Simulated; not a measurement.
## Effect of uniaxial stress, 5 GPa tension along x on Co

Start from Co in the hcp (Mg type) structure (space group P6_3/mmc, No. 194; a = 2.494 Å, c = 4.037 Å; ferromagnetic; relaxed with 0.1 eV smearing). Axes: x lies along a and z along c of the hexagonal cell.

Perturbation: uniaxial stress, 5 GPa tension along x; all other stress components relax to zero.

Level of theory: Kohn–Sham DFT with the PBE functional, run with PAW and 420 eV plane waves, scalar-relativistic without spin-orbit coupling. Settings: 26×26×14 k-points, 0.1 eV Fermi–Dirac smearing.

- Volume per atom: 10.96 Å³ (base 10.87 Å³)
- Space group: Cmcm (No. 63) (base P6_3/mmc (No. 194))
- Shortest interatomic distance: 2.476 Å (base 2.479 Å)
- Energy relative to the base (free energy F): +3.9 meV/atom
- Band gap: zero (base zero)
- Magnetic state: ferromagnetic (base ferromagnetic)
- Strain response (xx, yy, zz): (+2.19, −0.95, −0.36) %
- Secant Young's modulus along x: 230 GPa
- Mean lateral Poisson ratio: 0.30

Other magnetic orders, which the real material may have, were not ruled out. Beyond what the load breaks, stability against distortions was not tested.
